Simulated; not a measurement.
Phonon-limited electron mobility of Si (Fd-3m) in cm²/(V·s), PBEsol, finite-displacement electron-phonon coupling, linearised Boltzmann equation. Condition of this run: hydrostatic pressure 2 GPa (the target of the relaxation). Geometry: relaxed with this functional, without spin-orbit coupling.

```json
[
 {"Condition": "150 K", "μ": "7200"},
 {"Condition": "200 K", "μ": "3900"},
 {"Condition": "250 K", "μ": "(withheld)"},
 {"Condition": "300 K", "μ": "1540"},
 {"Condition": "350 K", "μ": "1080"},
 {"Condition": "400 K", "μ": "(withheld)"},
 {"Condition": "500 K", "μ": "477"},
 {"Condition": "600 K", "μ": "316"}
]
```

Q: Complete the blanks.

A: 
- 250 K, μ: 2330
- 400 K, μ: 795

Q: What exponent p of μ ∝ T^−p fits 200 to 400 K (along x)?

A: p ≈ 2.3; acoustic deformation-potential scattering alone gives 1.5.

Scattering by harmonic phonons alone: no impurities, screening or carrier-carrier scattering, bands fixed at 0 K. From a coarser fine mesh the values given move by up to 5 %. The mesh was bound by memory.
